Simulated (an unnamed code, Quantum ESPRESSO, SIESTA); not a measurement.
One structure in several programs: AuAl₂ (P1, 3 atoms in the cell)

Self-consistent single point, at a second geometry (atoms moved at random). First geometry:

```xyz
3
Lattice="0.0000 2.9340 2.9340 2.9340 0.0000 2.9340 2.9340 2.9340 0.0000" Properties=species:S:1:pos:R:3 pbc="T T T"
Al     1.4670     1.4670     1.4670
Al     4.4010     4.4010     4.4010
Au     0.0000     0.0000     0.0000
```

Second geometry:
```yaml
crystal:
  lattice:
    - [0.00000, 2.93400, 2.93400]
    - [2.93400, 0.00000, 2.93400]
    - [2.93400, 2.93400, 0.00000]
  atoms:
    - { symbol: Al, position: [0.26062, 0.24086, 0.24034] }
    - { symbol: Al, position: [0.75230, 0.74606, 0.75403] }
    - { symbol: Au, position: [0.98708, 0.01308, 0.00563] }
```

Shared settings, as the unnamed code writes them: kpoints.mp_grid.grid = 13 13 13; scf.occupations.method = gaussian; scf.occupations.width = 0.0037 Ry. Potentials and cutoffs stand in the table.

| code | model | ΔF from the first geometry (meV/atom) | pressure (GPa) | largest force (eV/Å) | cutoff |
|---|---|---|---|---|---|
| Quantum ESPRESSO | PBE, GBRV 1.5 ultrasoft (PBE) pseudopotentials | 17.0 | 13.12 | 0.982 | 40 Ry |
| SIESTA | GGA PBE, numerical atomic orbitals DZP, PseudoDojo PBE standard norm-conserving potentials (rewritten from UPF to PSML) | 18.5 | 13.62 | 1.066 | grid 300 Ry |
| unnamed code | PBE, default PAW files | 16.9 | 13.24 | 0.981 | 30.9 Ry |

Size of the force on each atom (eV/Å): Sizes of forces hide their directions.

```csv
code,Al1,Al2,Au3
Quantum ESPRESSO,0.718,0.337,0.982
SIESTA,0.782,0.359,1.066
unnamed code,0.717,0.336,0.981
```

On the unnamed code's run: spin-orbit coupling is off.

The spread over the programs that give each value: ΔF from the first geometry within 1.6 meV/atom; pressure within 0.50 GPa; largest force within 0.085 eV/Å.

SIESTA uses small atom-centred bases, whose incompleteness enters pressures, forces and empty levels differently from a plane-wave cutoff. The unnamed code's pressure is given at a fixed set of plane waves, as the other plane-wave codes print theirs; with its correction for the finite basis it is 13.31 GPa. In the force vectors, SIESTA (by 0.084) lies more than 0.08 eV/Å from the median of the plane-wave programs.

The starting cell has typed, rounded lattice constants, without a prior relaxation at this level. Its lattice was rescaled by a random factor within 2.5 % of one. For this run, on top of that: atoms moved at random.

Keys are those of the unnamed code.
